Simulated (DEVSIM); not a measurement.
Structure: TiN/SiO2/p-Si capacitor, at 400 K.

| layer (left to right) | material | thickness (nm) | Na (cm⁻³) |
|---|---|---|---|
| 1 | SiO2 | 22.0 | - |
| 2 | Si | 450 | 1.6e18 |

Metal gate on the left, work function 4.7 eV. Fixed charge at the semiconductor interface -1.2e11 cm⁻² (in units of +e); no interface traps.

Constants are typed, rounded textbook-type inputs, not results; the design itself was drawn at random and stands for no fabricated device. Values at 300 K; Nc and Nv go as T^1.5, mobilities as T to minus their exponent, the gap by Varshni's rule with the affinity fixed.

| parameter | SiO2 | Si |
|---|---|---|
| gap (eV) | 9 | 1.124 |
| affinity (eV) | 0.9 | 4.05 |
| permittivity | 3.9 | 11.7 |
| Nc (cm⁻³) | - | 2.86e19 |
| Nv (cm⁻³) | - | 3.1e19 |
| Varshni α (eV/K) | - | 0.000473 |
| Varshni β (K) | - | 636 |

DEVSIM, 1D Poisson equation in equilibrium, Boltzmann statistics, complete ionisation; no quantum confinement or tunnelling. Metal contacts follow the ideal Schottky-Mott rule: no Fermi-level pinning, no interface dipoles.

Base results: capacitance of the dielectric stack (μF/cm²) 0.157; minimum of the low-frequency capacitance (μF/cm²) 0.116; flat-band voltage (V) -0.21.

### Question
What follows from this one change: SiO2 thickness 0.022 → 0.019 μm?

### Answer
capacitance of the dielectric stack 0.157 → 0.182 μF/cm²; minimum of the low-frequency capacitance 0.116 → 0.130 μF/cm²; flat-band voltage -0.21 → -0.22 V.

### Question
What follows from this one change: gate work function 4.7 → 4.55 eV?

### Answer
capacitance of the dielectric stack little changed (0.157 μF/cm²); minimum of the low-frequency capacitance little changed (0.117 μF/cm²); flat-band voltage -0.21 → -0.36 V.

### Question
What follows from this one change: interface trap density 0 → 1e+12 cm^-2 eV^-1?

### Answer
capacitance of the dielectric stack little changed (0.157 μF/cm²); minimum of the low-frequency capacitance 0.116 → 0.125 μF/cm²; flat-band voltage -0.21 → -0.87 V.

### Question
What follows from this one change: fixed charge -1.2e+11 → -1.005e+12 cm^-2?

### Answer
capacitance of the dielectric stack little changed (0.157 μF/cm²); minimum of the low-frequency capacitance little changed (0.117 μF/cm²); flat-band voltage -0.21 → 0.70 V.
